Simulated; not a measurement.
## NaCl, thickness series

Consider NaCl in the rock salt structure (space group Fm-3m, No. 225; a = 5.6956 Å). Axes: x, y, z lie along the cube axes.

Free-standing slabs (2 atom(s) a layer) normal to the z axis with 15 Å of vacuum; in-plane cell held at bulk.

Method: PBE, PAW, 420 eV (no spin-orbit coupling), earlier PAW set.

Notes on the quantities. excess energy per area of both faces: slab less bulk energy over the cell's area: twice a surface energy.

```json
[
 {"variant": "1 layer", "thickness between the outermost nuclei": "–", "gap character": "indirect, M → Γ", "excess energy per area of both faces": "–"},
 {"variant": "2 layers", "thickness between the outermost nuclei": "2.96 Å", "gap character": "direct at Γ", "excess energy per area of both faces": "0.28 J/m²"},
 {"variant": "3 layers", "thickness between the outermost nuclei": "5.77 Å", "gap character": "direct at Γ", "excess energy per area of both faces": "0.29 J/m²"},
 {"variant": "4 layers", "thickness between the outermost nuclei": "8.63 Å", "gap character": "direct at Γ", "excess energy per area of both faces": "0.29 J/m²"},
 {"variant": "5 layers", "thickness between the outermost nuclei": "11.48 Å", "gap character": "direct at Γ", "excess energy per area of both faces": "0.29 J/m²"},
 {"variant": "6 layers", "thickness between the outermost nuclei": "14.33 Å", "gap character": "direct at Γ", "excess energy per area of both faces": "0.29 J/m²"},
 {"variant": "7 layers", "thickness between the outermost nuclei": "17.18 Å", "gap character": "direct at Γ", "excess energy per area of both faces": "0.29 J/m²"}
]
```

Slab and bulk use different k-meshes, which limits the precision of the excess energy. No phonon test of stability was made. k-point labels follow each cell's own Brillouin zone.
